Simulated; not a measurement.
Starting structure for the (31-43) surface of hcp Ru in its 1x1 cell, outermost plane spacing 0.10 Å in the ideal cut.

```
CELL_PARAMETERS angstrom
      5.08294     0.00000     0.00000
      1.44035     9.11097     0.00000
      0.00000     0.00000    26.50000
ATOMIC_POSITIONS crystal
  Ru 0.24052 0.53346 0.30742
  Ru 0.53673 0.74684 0.31116
  Ru 0.01777 0.81375 0.32986
  Ru 0.31397 0.02714 0.33360
  Ru 0.79501 0.09405 0.35229
  Ru 0.09122 0.30743 0.35603
  Ru 0.57226 0.37435 0.37473
  Ru 0.86847 0.58773 0.37847
  Ru 0.34950 0.65464 0.39717
  Ru 0.64571 0.86803 0.40091
  Ru 0.12675 0.93494 0.41960
  Ru 0.42296 0.14832 0.42334
  Ru 0.90400 0.21524 0.44204
  Ru 0.20021 0.42862 0.44578
  Ru 0.68124 0.49553 0.46448
  Ru 0.97745 0.70892 0.46821
  Ru 0.45849 0.77583 0.48691
  Ru 0.75470 0.98921 0.49065
  Ru 0.23574 0.05613 0.50935
  Ru 0.53194 0.26951 0.51309
  Ru 0.01298 0.33642 0.53179
  Ru 0.30919 0.54981 0.53552
  Ru 0.79023 0.61672 0.55422
  Ru 0.08644 0.83010 0.55796
  Ru 0.56748 0.89702 0.57666
  Ru 0.86368 0.11040 0.58040
  Ru 0.34472 0.17731 0.59909
  Ru 0.64093 0.39070 0.60283
  Ru 0.12197 0.45761 0.62153
  Ru 0.41818 0.67099 0.62527
  Ru 0.89922 0.73791 0.64397
  Ru 0.19542 0.95129 0.64771
  Ru 0.67646 0.01821 0.66640
  Ru 0.97267 0.23159 0.67014
  Ru 0.45371 0.29850 0.68884
  Ru 0.74992 0.51188 0.69258
```

Level of theory: PBE (plane waves to 420 eV, PAW).

Set-up: 36 atoms, 10.2 Å thick at the start (thin: gaps and levels are the slab's own); mesh 8x4x1; 0.1 eV smearing; dipole correction on; all atoms relaxed; held to the start's symmetry, so lower structures may exist; no spin, no spin-orbit, no U.

Task: Which atoms move most when this structure relaxes, how far, and what energy is gained?

Result: the energy falls by 0.81 eV. Moves over a fifth of the largest (Å, atoms counted from 1):

```json
[
 {"atom": "Ru1", "Δx": "-0.03", "Δy": "0.04", "Δz": "0.18"},
 {"atom": "Ru36", "Δx": "0.03", "Δy": "-0.04", "Δz": "-0.18"},
 {"atom": "Ru4", "Δx": "-0.02", "Δy": "-0.06", "Δz": "0.11"},
 {"atom": "Ru33", "Δx": "0.02", "Δy": "0.06", "Δz": "-0.11"},
 {"atom": "Ru2", "Δx": "0.00", "Δy": "0.02", "Δz": "0.12"},
 {"atom": "Ru35", "Δx": "0.00", "Δy": "-0.02", "Δz": "-0.12"},
 {"atom": "Ru3", "Δx": "-0.01", "Δy": "-0.02", "Δz": "0.06"},
 {"atom": "Ru34", "Δx": "0.01", "Δy": "0.02", "Δz": "-0.06"},
 {"atom": "Ru5", "Δx": "0.04", "Δy": "0.01", "Δz": "0.03"},
 {"atom": "Ru7", "Δx": "0.01", "Δy": "0.02", "Δz": "-0.04"},
 {"atom": "Ru30", "Δx": "-0.01", "Δy": "-0.02", "Δz": "0.04"},
 {"atom": "Ru32", "Δx": "-0.04", "Δy": "-0.01", "Δz": "-0.03"},
 {"atom": "Ru6", "Δx": "-0.01", "Δy": "-0.04", "Δz": "0.02"},
 {"atom": "Ru12", "Δx": "-0.01", "Δy": "0.01", "Δz": "-0.03"},
 {"atom": "Ru25", "Δx": "0.01", "Δy": "-0.01", "Δz": "0.03"},
 {"atom": "Ru31", "Δx": "0.01", "Δy": "0.04", "Δz": "-0.02"}
]
```

Path of the relaxation:

```csv
step,E − E_final (eV),largest force component (eV/Å)
1,0.815,1.637
2,0.096,0.582
4,0.002,0.050
5,0.000,0.027
7,0.000,0.008
```
